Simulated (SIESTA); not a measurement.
Several settings converged on LuCd (P4mm, 2 atoms in the cell)

```
LuCd
1.0
    3.62278     0.00000     0.00000
    0.00000     3.62278     0.00000
    0.00000     0.00000     3.62278
Lu Cd
1 1
Direct
  0.50000   0.50000   0.51380
  0.00000   0.00000   0.00000
```

Base method: GGA PBEsol, numerical atomic orbitals DZP, PseudoDojo PBEsol standard norm-conserving potentials (rewritten from UPF to PSML) (SIESTA).

Base settings: XC.functional = GGA; XC.authors = PBEsol; potentials = PseudoDojo PBEsol standard; PAO.BasisSize = DZP; PAO.EnergyShift = 0.01 Ry; MeshCutoff = 300 Ry; kgrid.MonkhorstPack = 3 3 3; OccupationFunction = FD; ElectronicTemperature = 0.1 eV; MaxSCFIterations = 150.

Core times come from one kind of shared machine, to one figure; runs under 30 s give none.

**The cutoff of the real-space grid**

The k-mesh stays at the base's, so the ladder's end is converged at best in this setting alone.

Only quantities that move along the ladder and can be compared are tabulated.

```csv
MeshCutoff,free energy less the last step's (meV/atom),pressure (GPa),largest difference of a force vector from the last step's (eV/Å),core time / last (rough)
120 Ry (121 Ry used),-67.18,-2.21,0.075,–
180 Ry (190 Ry used),-23.82,-2.48,0.005,–
210 Ry (216 Ry used),-17.38,-2.54,0.034,–
270 Ry (273 Ry used),-9.26,-2.54,0.002,–
330 Ry (337 Ry used),-5.20,-2.26,0.006,0.4
450 Ry (485 Ry used),-1.48,-2.67,0.024,–
525 Ry (526 Ry used),-1.11,-2.71,0.013,0.4
600 Ry (614 Ry used),-0.31,-2.46,0.002,0.6
720 Ry (758 Ry used),0.00,-2.69,0.000,1
```

Coarsest MeshCutoff that holds the free energy within 2 meV/atom of the last step, with all finer ones: 450 Ry (485 Ry used); the step before is off by 5.2 meV/atom.

Coarsest MeshCutoff that holds the pressure within 0.1 GPa: not settled: the last two steps still differ by 0.23 GPa, over half the tolerance, so the ladder does not show it.

Coarsest MeshCutoff that holds the forces within 0.02 eV/Å of the last step, with all finer ones: 525 Ry (526 Ry used), at about 0.4 of the last step's time; the step before is off by 0.024 eV/Å.

**The setting basis size**

Level: DFT, GGA PBEsol, numerical atomic orbitals TZDP, PseudoDojo PBEsol standard norm-conserving potentials (rewritten from UPF to PSML).

Moved along: PAO.BasisSize.

The second cell is the first with its lattice scaled by 0.98.

The mesh stays at the base's, so the ladder's end is converged at best in this setting alone.

The sets are ordered by size and need not be nested.

Only quantities that move along the ladder and can be compared are tabulated.

```tsv
basis (functions)	energy of the compressed cell less the first (meV/atom)	pressure (GPa)	largest difference of a force vector from the last step's (eV/Å)	core time / last (rough)
SZ (27)	-93.56	-12.21	0.065	–
SZP (33)	11.38	-1.29	0.111	–
DZ (46)	-43.76	-7.10	0.136	–
DZP (52)	-2.79	-2.26	0.058	0.4
TZP (71)	-23.86	-4.42	0.041	0.9
TZDP (77)	-28.48	-4.83	0.000	1
```

Coarsest basis (functions) that holds the pressure within 1 GPa of the last step, with all finer ones: TZP (71); the step before is off by 2.6 GPa.

Coarsest basis (functions) that holds the energy of the compressed cell less the first within 2 meV/atom: not settled: the last two steps still differ by 4.6 meV/atom, over half the tolerance, so the ladder does not show it.

Coarsest basis (functions) that holds the forces within 0.02 eV/Å: not settled: the last two steps still differ by 0.041 eV/Å, over half the tolerance, so the ladder does not show it.

**The relaxed cell against the cutoff**

On LuCd (Pm-3m, 2 atoms in the cell): atoms on their sites.

In this ladder: MD.TypeOfRun = Broyden; MD.Steps = 40; MD.MaxForceTol = 0.02 eV/Ang; MD.VariableCell = true; MD.MaxStressTol = 0.05 GPa.

The k-mesh stays at the base's, so the ladder's end is converged at best in this setting alone.

Only quantities that move along the ladder and can be compared are tabulated.

```tsv
MeshCutoff	relaxed volume (Å³/atom)	relaxation steps	core time / last (rough)
180 Ry (194 Ry used)	23.031	4	0.4
210 Ry (221 Ry used)	22.876	8	0.8
255 Ry (278 Ry used)	23.113	4	0.4
300 Ry (346 Ry used)	22.849	11	2
450 Ry (496 Ry used)	22.995	5	1
600 Ry (630 Ry used)	22.889	4	1
```

Coarsest MeshCutoff that holds the relaxed volume within 0.046 Å³/atom: not settled: the last two steps still differ by 0.11 Å³/atom, over half the tolerance, so the ladder does not show it.

At the lowest cutoff the cell relaxes to a volume 0.6 % larger than at the highest.

On the base run: the starting cell comes from a database of computed structures (which also holds hypothetical and non-ambient phases and stackings), without a prior relaxation at this level. Its lattice was rescaled by up to half a per cent. One atom was moved a little off its site on purpose. Values carry the incompleteness of an atom-centred basis. Without a gap this k-mesh is coarse (it stands for a supercell whose shortest vector is 11 Å).

Left out of this page: 9 runs of the series outside the window shown, repeating another row's setting, or not comparable.
